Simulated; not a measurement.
Structures of equal composition on the (0001) surface of 4H silicon carbide (Si plane on top): (√3x√3)R30° Pb adatom at H3; (√3x√3)R30° Pb adatom at T4. The slabs share one bottom face, and each structure is named by its start. These are constructed structures in small cells; real faces may alloy, dewet or reconstruct in larger ones, and not all known structures of the face are among them. Slabs of about 10 Å, Fermi-Dirac smearing of 0.025 eV. Bottom of the slabs: H caps. Relaxed from the named starts with such symmetry as they have, on meshes of like density; energies extrapolated to zero smearing; spin only where a row says so; no spin-orbit coupling, no U. Brackets mark spin-polarised runs, whose order is one that fits the cell. Where a second, spin-polarised start was run, the lower counts.

These are r2SCAN, at the PBE geometry (plane waves to 500 eV, PAW) values and carry that method's errors.

Q: Rank these by energy per 1x1 cell (lowest first), as r2SCAN, at the PBE geometry gives it.

A: (√3x√3)R30° Pb adatom at T4 (0.000 eV [spin, 1.0 μB a √3x√3 cell], gap 0.41 eV on the mesh), (√3x√3)R30° Pb adatom at H3 (0.101 eV [spin, 1.0 μB a √3x√3 cell], gap 0.43 eV on the mesh)
